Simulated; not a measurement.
A bare W wire along [100], 9 atoms a period, off equilibrium:

```
CELL_PARAMETERS angstrom
     17.50000     0.00000     0.00000
      0.00000    17.50000     0.00000
      0.00000     0.00000     3.17000
ATOMIC_POSITIONS crystal
  W  0.31886 0.50000 0.00000
  W  0.40943 0.40943 0.50000
  W  0.40943 0.59057 0.50000
  W  0.50000 0.31886 0.00000
  W  0.50000 0.50000 0.00000
  W  0.50000 0.68114 0.00000
  W  0.59057 0.40943 0.50000
  W  0.59057 0.59057 0.50000
  W  0.68114 0.50000 0.00000
```

All values below come from PBE (plane waves to 420 eV, PAW). Mesh 1×1×20. No spin polarisation, so a magnetic state wasn't tested. One-dimensional cell, images about 11 Å apart. An idealised model, cut from the bulk lattice. Values not marked SOC lack spin–orbit coupling. Fermi–Dirac width 0.05 eV.

Question: What forces act on the atoms (eV/Å, in the order given)?

Answer: 
| atom | Fx | Fy | Fz |
|---|---|---|---|
| W1 | 2.788 | 0.000 | 0.000 |
| W2 | 0.199 | 0.199 | 0.000 |
| W3 | 0.199 | -0.199 | 0.000 |
| W4 | 0.000 | 2.788 | 0.000 |
| W5 | 0.000 | 0.000 | 0.000 |
| W6 | 0.000 | -2.788 | 0.000 |
| W7 | -0.199 | 0.199 | 0.000 |
| W8 | -0.199 | -0.199 | 0.000 |
| W9 | -2.788 | 0.000 | 0.000 |
